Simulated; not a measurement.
## What tensor shear ε_yz = −2.17 % does to Sn

Start from Sn (space group I4_1/amd, No. 141; a = 5.9470 Å, c = 3.2123 Å). Axes: x, y, z lie along a, b, c of the conventional cell.

Now apply this change: a pure shear with ε_yz = ε_zy = -0.0217; the atoms relax in the strained cell.

The values are results of an electronic-structure code, PBE, PAW, cutoff 420 eV, scalar-relativistic without spin-orbit coupling, not measurements. Γ-centred 16×16×16 mesh, Fermi–Dirac width 0.05 eV.

| quantity | base | changed | shift |
|---|---|---|---|
| volume per atom | 28.40 Å³ | 28.39 Å³ | -0.01 Å³ |
| space group | I4_1/amd (No. 141) | C2/m (No. 12) | – |
| energy relative to the base (free energy F) | 0 meV/atom | +3.5 meV/atom | +3.5 meV/atom |
| pressure (mean of the normal stresses, compression positive) | 0.0 GPa | 0.1 GPa | +0.1 GPa |
| band gap | zero | zero | – |
| largest internal atomic displacement | – | 0.012 Å | – |
| stress (xx, yy, zz, yz, xz, xy; compression positive) (rough) | – | (0.0, 0.1, 0.1, 0.9, 0.0, 0.0) GPa | – |

Without a gap, meshes like the base's 16×16×16 leave anisotropic stresses uncertain by several tenths of a GPa, and small strain energies with them. Stability against distortions was not tested.
